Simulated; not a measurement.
Band structure of a (100) slab of Cd (cut from a parent of space group no. 194; 4 atoms in the cell).

```
Cd
1.0
    2.95847     0.00000     0.00000
    0.00000     5.88593     0.00000
    0.00000     0.00000    19.41610
Cd
4
Cartesian
  1.53114   1.39304   8.04473
 -0.00336   4.42627   8.93591
  0.04526   1.45191  10.47945
  1.38543   4.50064  11.37209
```

Method: PBE (plane waves, PAW).

Settings: kpoints.mp_grid.grid = 8 4 1; hamiltonian.xc = pbe; hamiltonian.pseudopotentials = {kind: paw} (the program's default PAW files); scf.occupations.method = gaussian; scf.occupations.width = 0.01 Ry; kpoints.band_path.npoints = 16.

The starting cell comes from a database of computed structures (which also holds hypothetical and non-ambient phases and stackings), without a prior relaxation at this level. The slab is cut from that crystal, and its faces are unrelaxed. Its atoms were displaced at random.

Levels in eV from the Fermi level, bands 37 to 44:
```
point     37     38     39     40     41    42    43    44
-----  -----  -----  -----  -----  -----  ----  ----  ----
Γ      -7.75  -4.45  -2.72  -2.01  -1.27  0.67  0.98  1.77
X      -2.57  -2.50  -0.13   0.62   1.21  1.99  2.64  2.98
S      -1.68  -1.46  -1.42  -1.18   1.40  1.49  1.65  1.82
Y      -6.62  -6.28  -3.25  -2.93   0.14  0.36  3.41  3.69
```

Bands cross the Fermi level along this path, so the cell is metallic at this level.

Keys are those of the program.
